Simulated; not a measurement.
Data:

End structure of H on the unreconstructed (110) surface of CoAl (top plane Al + Co), one in a 1x1 cell, started at the site 'top Al':

```
CELL_PARAMETERS angstrom
      2.85195     0.00000     0.00000
      0.00000     4.03327     0.00000
      0.00000     0.00000    25.50000
ATOMIC_POSITIONS crystal
  Al 0.00000 0.50000 0.37758
  Co 0.50000 0.00000 0.38433
  Al 0.00000 0.00000 0.46046
  Co 0.50000 0.50000 0.46089
  Al 0.00000 0.50000 0.53851
  Co 0.50000 0.00000 0.54052
  Al 0.00000 0.00000 0.62295
  Co 0.50000 0.50000 0.61264
  H  0.00000 0.00000 0.68700
```

Model: 9-atom slab, 6.2 Å thick at the start under the adsorbate (thin: gaps and levels are the slab's own), 10x8x1 mesh, Fermi-Dirac 0.1 eV, dipole correction, 4 atoms held, the rest relaxed; held to the start's symmetry, so lower structures may exist; no spin, no spin-orbit, no U, no dispersion correction.

A negative energy means that adsorption releases energy.

**Question.** Give the work function of the top face at the level PBE.

**Answer.** 5.84 eV

**Question.** What change of the top face's work function from the clean slab's does PBE give?

**Answer.** 1.00 eV
